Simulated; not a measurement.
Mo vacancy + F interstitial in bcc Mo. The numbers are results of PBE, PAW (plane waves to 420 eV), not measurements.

Input file:

Input:
```yaml
crystal:
  lattice:
    - [9.48245337, 0.0, 0.0]
    - [0.0, 9.48245337, 0.0]
    - [0.0, 0.0, 9.48245337]
  atoms:
    - { symbol: Mo, position: [0.1632419551, 0.1705615981, 0.1705615981] }
    - { symbol: Mo, position: [-0.0021242578, 0.0, 0.3345347758] }
    - { symbol: Mo, position: [0.1672117289, 0.1668039743, 0.5] }
    - { symbol: Mo, position: [-0.0021242578, 0.0, 0.6654652242] }
    - { symbol: Mo, position: [0.1632419551, 0.1705615981, 0.8294384019] }
    - { symbol: Mo, position: [-0.0021242578, 0.3345347758, 0.0] }
    - { symbol: Mo, position: [0.1672117289, 0.5, 0.1668039743] }
    - { symbol: Mo, position: [0.0012659944, 0.3332597659, 0.3332597659] }
    - { symbol: Mo, position: [0.1652456546, 0.5, 0.5] }
    - { symbol: Mo, position: [0.0012659944, 0.3332597659, 0.6667402341] }
    - { symbol: Mo, position: [0.1672117289, 0.5, 0.8331960257] }
    - { symbol: Mo, position: [-0.0021242578, 0.6654652242, 0.0] }
    - { symbol: Mo, position: [0.1632419551, 0.8294384019, 0.1705615981] }
    - { symbol: Mo, position: [0.0012659944, 0.6667402341, 0.3332597659] }
    - { symbol: Mo, position: [0.1672117289, 0.8331960257, 0.5] }
    - { symbol: Mo, position: [0.0012659944, 0.6667402341, 0.6667402341] }
    - { symbol: Mo, position: [0.1632419551, 0.8294384019, 0.8294384019] }
    - { symbol: Mo, position: [0.3438292232, 0.0, 0.0] }
    - { symbol: Mo, position: [0.4999187991, 0.1666130848, 0.1666130848] }
    - { symbol: Mo, position: [0.3330923359, 0.0, 0.333475406] }
    - { symbol: Mo, position: [0.500151165, 0.1656527874, 0.5] }
    - { symbol: Mo, position: [0.3330923359, 0.0, 0.666524594] }
    - { symbol: Mo, position: [0.4999187991, 0.1666130848, 0.8333869152] }
    - { symbol: Mo, position: [0.3330923359, 0.333475406, 0.0] }
    - { symbol: Mo, position: [0.500151165, 0.5, 0.1656527874] }
    - { symbol: Mo, position: [0.3340958534, 0.3331632582, 0.3331632582] }
    - { symbol: Mo, position: [0.5000163315, 0.5, 0.5] }
    - { symbol: Mo, position: [0.3340958534, 0.3331632582, 0.6668367418] }
    - { symbol: Mo, position: [0.500151165, 0.5, 0.8343472126] }
    - { symbol: Mo, position: [0.3330923359, 0.666524594, 0.0] }
    - { symbol: Mo, position: [0.4999187991, 0.8333869152, 0.1666130848] }
    - { symbol: Mo, position: [0.3340958534, 0.6668367418, 0.3331632582] }
    - { symbol: Mo, position: [0.500151165, 0.8343472126, 0.5] }
    - { symbol: Mo, position: [0.3340958534, 0.6668367418, 0.6668367418] }
    - { symbol: Mo, position: [0.4999187991, 0.8333869152, 0.8333869152] }
    - { symbol: Mo, position: [0.6732848938, 0.0, 0.0] }
    - { symbol: Mo, position: [0.834950102, 0.1665519519, 0.1665519519] }
    - { symbol: Mo, position: [0.6671758918, 0.0, 0.3327884166] }
    - { symbol: Mo, position: [0.8330337021, 0.1670669483, 0.5] }
    - { symbol: Mo, position: [0.6671758918, 0.0, 0.6672115834] }
    - { symbol: Mo, position: [0.834950102, 0.1665519519, 0.8334480481] }
    - { symbol: Mo, position: [0.6671758918, 0.3327884166, 0.0] }
    - { symbol: Mo, position: [0.8330337021, 0.5, 0.1670669483] }
    - { symbol: Mo, position: [0.6679076244, 0.3331124234, 0.3331124234] }
    - { symbol: Mo, position: [0.8324487281, 0.5, 0.5] }
    - { symbol: Mo, position: [0.6679076244, 0.3331124234, 0.6668875766] }
    - { symbol: Mo, position: [0.8330337021, 0.5, 0.8329330517] }
    - { symbol: Mo, position: [0.6671758918, 0.6672115834, 0.0] }
    - { symbol: Mo, position: [0.834950102, 0.8334480481, 0.1665519519] }
    - { symbol: Mo, position: [0.6679076244, 0.6668875766, 0.3331124234] }
    - { symbol: Mo, position: [0.8330337021, 0.8329330517, 0.5] }
    - { symbol: Mo, position: [0.6679076244, 0.6668875766, 0.6668875766] }
    - { symbol: Mo, position: [0.834950102, 0.8334480481, 0.8334480481] }
    - { symbol: F, position: [0.110491592, 0.0, 0.0] }
  host:
    repeats: [3, 3, 3]
    atoms:
      - { symbol: Mo, position: [0.0, 0.0, 0.0] }
      - { symbol: Mo, position: [0.5, 0.5, 0.5] }
basis:
  ecutwfc: 420
  ecutrho_ratio: 4
  xc_grid: 2
kpoints:
  mp_grid: { grid: [4, 4, 4], shift: [0.5, 0.5, 0.5] }
hamiltonian:
  xc: pbe
  dispersion: none
  pseudopotentials: { kind: paw }
scf:
  n_extra_bands: 85
  occupations: { method: fermi_dirac, width: 0.05 }
checkpoint:
  read: qp0m0.run
  write: qp0m0.mesh.run
  write_every: 1000
  write_wavefunctions: false
output:
  forces: true
  eigenvalues: true
  eigenstates:
    kpoints:
      - [0.0, 0.0, 0.0]
    e_range: [-1.0, 1.0]
    localisation: true
```

Output (later SCF tables left out, long numbers rounded):

```
WARN dft: RAYON_NUM_THREADS=8 ignored (pool sized by the plan → 8); use --threads N
Pseudopotentials: kind: paw
Pseudopotential: Mo, paw, valence charge 14
Pseudopotential: F, paw, valence charge 7
Functional definition: PBE
Crystal: 54 atoms, lattice volume = 852.633 Å³
Basis set: ecut = 420 eV, 16831 PW (Γ), exchange–correlation on 128×128×128 points (8 copies of the dense FFT grid, shifted against one another)
Bands: 460, of which v1, the nominal top of the filled ones, is band 375 counted from 1 (374 counted from 0)
Symmetry: 8 space group operations
Space group: P4mm (ITA 99), of the structure as read, at distance tolerance 9.5e-5 Å
k-points: 6 of 64 (time reversal used)
Initial density: read from a saved state, or passed on in memory by an earlier SCF of this step, an earlier step, the calling program or the single point that …
Stability of the state it starts from, as read at its close in the unpolarized treatment …
Initial wavefunctions: pseudopotential atomic-orbital guess
Eigensolver: davidson
Functional: x = pbe(κ = 0.804, μ = 0.219515), c = pbe(β = 0.066725)
iter 1 solved again at ethr=2.63e-8 eV; its pass at ethr=3.10e-3 eV (dr2=1.97e-4 eV) is discarded
SCF iter   1: F=—  HF=-263473.537651 eV  |F-HF|=—  |Δ(HF+E_count)|=         —  Δρ=1.22e-6  dr2=2.70e-8  ethr=2.63e-8  ⟨swp⟩=5.0  Hψ=17706  notcnv=0
all-band conjugate gradients solve this SCF's bands
preconditioner: auto → Kerker (q_TF=auto, 2.670 Å⁻¹)
SCF iter   2: F=—  HF=-263473.540400 eV  |F-HF|=—  |Δ(HF+E_count)|=   2.75e-3  Δρ=8.09e-7  dr2=1.41e-8  ethr=3.60e-12  ⟨swp⟩=4.0  Hψ=11043  notcnv=0
SCF iter   3: F=-263473.540400 eV  HF=-263473.540400 eV  |F-HF|=1.69e-9  |Δ(HF+E_count)|=   1.92e-9  Δρ=3.76e-7  dr2=2.20e-9  ethr=1.89e-12  ⟨swp⟩=1.0  Hψ=6523  notcnv=0
SCF 1 converged in 3 iterations: F = -263473.540400 eV  dr2 = 2.20e-9
NSCF: frozen V_eff on 1 k-points
SCF converged after 3 iterations
Free energy (F): -263473.540400 eV
Harris-Foulkes:  -263473.540400 eV  (|F-HF|=1.69e-9)
Internal energy: -263473.217738 eV  (E = F + TS)
E sigma→0 (E₀):  -263473.379069 eV
Entropy (-TS):   -0.322661 eV (-5.975 meV/atom)
Fermi energy:    20.476312 eV
--- Per-component energies (eV) ---
  E_band       = -3278.625686
  E_kinetic    = 23555.242707
  E_local      = -43357.054481  (includes V_loc(G=0)·N_el)
  E_nonlocal   = 7633.449013
  E_hartree    = 14406.709256
  E_xc         = -9800.121232
  E_vxc        = -12233.656248  (∫ρ·V_xc dr)
  E_paw        = -169863.663733  (= ΣΔE_a)
  E_vpaw       = -7690.034792  (= ΣTr[D̂ρ^β])
  E_aug_tail   = 0.004305  (compensation charges beyond the density's cutoff)
  E_ewald      = -86047.783573
  E_smearing   = -0.322661  (= −TS)
  E_closure    = 0.000000  (closes the sum)
  Σ components = -263473.540400   (vs F -263473.540400, Δ=0.00e0)
  [band-id]    e_kinetic+e_local+e_nonlocal+2·e_hartree+e_vxc+e_vpaw+e_augmentation_tail = -3278.630985   (vs E_band -3278.625686, Δ=-5.30e-3)
--- Forces (eV/Å), atoms counted from 1 ---
  atom   1  Mo     0.00433269    -0.00364393    -0.00364393
  atom   2  Mo     0.00039012     0.00000000     0.00450047
  atom   3  Mo     0.01104439     0.00638463     0.00000000
  atom   4  Mo     0.00039012     0.00000000    -0.00450047
  atom   5  Mo     0.00433269    -0.00364393     0.00364393
  atom   6  Mo     0.00039012     0.00450047     0.00000000
  atom   7  Mo     0.01104439     0.00000000     0.00638463
  atom   8  Mo    -0.00957463     0.00068050     0.00068050
  atom   9  Mo     0.00301026     0.00000000     0.00000000
  atom  10  Mo    -0.00957463     0.00068050    -0.00068050
  atom  11  Mo     0.01104439     0.00000000    -0.00638463
  atom  12  Mo     0.00039012    -0.00450047     0.00000000
  atom  13  Mo     0.00433269     0.00364393    -0.00364393
  atom  14  Mo    -0.00957463    -0.00068050     0.00068050
  atom  15  Mo     0.01104439    -0.00638463     0.00000000
  atom  16  Mo    -0.00957463    -0.00068050    -0.00068050
  atom  17  Mo     0.00433269     0.00364393     0.00364393
  atom  18  Mo    -0.00589852     0.00000000     0.00000000
  atom  19  Mo    -0.00995865     0.00121753     0.00121753
  atom  20  Mo     0.00864159     0.00000000    -0.00385550
  atom  21  Mo     0.00003057     0.00113835    -0.00000000
  atom  22  Mo     0.00864159     0.00000000     0.00385550
  atom  23  Mo    -0.00995865     0.00121753    -0.00121753
  atom  24  Mo     0.00864159    -0.00385550     0.00000000
  atom  25  Mo     0.00003057    -0.00000000     0.00113835
  atom  26  Mo     0.00325778     0.00387418     0.00387418
  atom  27  Mo    -0.01817754    -0.00000000     0.00000000
  atom  28  Mo     0.00325778     0.00387418    -0.00387418
  atom  29  Mo     0.00003057     0.00000000    -0.00113835
  atom  30  Mo     0.00864159     0.00385550     0.00000000
  atom  31  Mo    -0.00995865    -0.00121753     0.00121753
  atom  32  Mo     0.00325778    -0.00387418     0.00387418
  atom  33  Mo     0.00003057    -0.00113835     0.00000000
  atom  34  Mo     0.00325778    -0.00387418    -0.00387418
  atom  35  Mo    -0.00995865    -0.00121753    -0.00121753
  atom  36  Mo    -0.00592811    -0.00000000     0.00000000
  atom  37  Mo    -0.00840919     0.00628260     0.00628260
  atom  38  Mo     0.00178101     0.00000000    -0.01254028
  atom  39  Mo    -0.00413871     0.00658419    -0.00000000
  atom  40  Mo     0.00178101     0.00000000     0.01254028
  atom  41  Mo    -0.00840919     0.00628260    -0.00628260
  atom  42  Mo     0.00178101    -0.01254028     0.00000000
  atom  43  Mo    -0.00413871    -0.00000000     0.00658419
  atom  44  Mo     0.01176914     0.00125930     0.00125930
  atom  45  Mo     0.00626298    -0.00000000     0.00000000
  atom  46  Mo     0.01176914     0.00125930    -0.00125930
  atom  47  Mo    -0.00413871    -0.00000000    -0.00658419
  atom  48  Mo     0.00178101     0.01254028     0.00000000
  atom  49  Mo    -0.00840919    -0.00628260     0.00628260
  atom  50  Mo     0.01176914    -0.00125930     0.00125930
  atom  51  Mo    -0.00413871    -0.00658419    -0.00000000
  atom  52  Mo     0.01176914    -0.00125930    -0.00125930
  atom  53  Mo    -0.00840919    -0.00628260    -0.00628260
  atom  54  F     -0.01590016     0.00000000     0.00000000
  max |Σ_I F_I| component: 3.33e-5 eV/Å
--- Band table (eV; the first three rows and the last of 6) ---
  k-point 0: bands = [bands 364 to 385 of 460] ["19.7482", "19.7552", "19.8046", "19.8088", "19.9418", "19.9767", "20.0332", "20.1517", "20.2419", "20.2567", "20.3499", "20.4107", "20.4177", "20.4659", "20.4759", "20.4813", "20.5188", "20.5870", "20.6135", "20.6911", "20.7627", "20.7861"]
  k-point 1: bands = [bands 364 to 385 of 460] ["19.7439", "19.7677", "19.8019", "19.8489", "19.9052", "19.9238", "20.0959", "20.2143", "20.2771", "20.3041", "20.3802", "20.4221", "20.4431", "20.5313", "20.6024", "20.6416", "20.7293", "20.7985", "20.8129", "20.8418", "20.8724", "20.8957"]
  k-point 2: bands = [bands 364 to 385 of 460] ["19.7407", "19.8334", "19.9121", "20.0532", "20.0602", "20.1388", "20.2789", "20.3065", "20.3377", "20.3395", "20.4054", "20.5099", "20.5550", "20.6250", "20.6938", "20.7696", "20.8727", "21.0050", "21.0155", "21.0415", "21.0798", "21.1144"]
  k-point 5: bands = [bands 364 to 385 of 460] ["20.2053", "20.2288", "20.3102", "20.3229", "20.3440", "20.4088", "20.4681", "20.4701", "20.5637", "20.6650", "20.6790", "20.7081", "20.7144", "20.8147", "20.8424", "20.8849", "20.8905", "20.9680", "20.9798", "21.0223", "21.0275", "21.0734"]
```
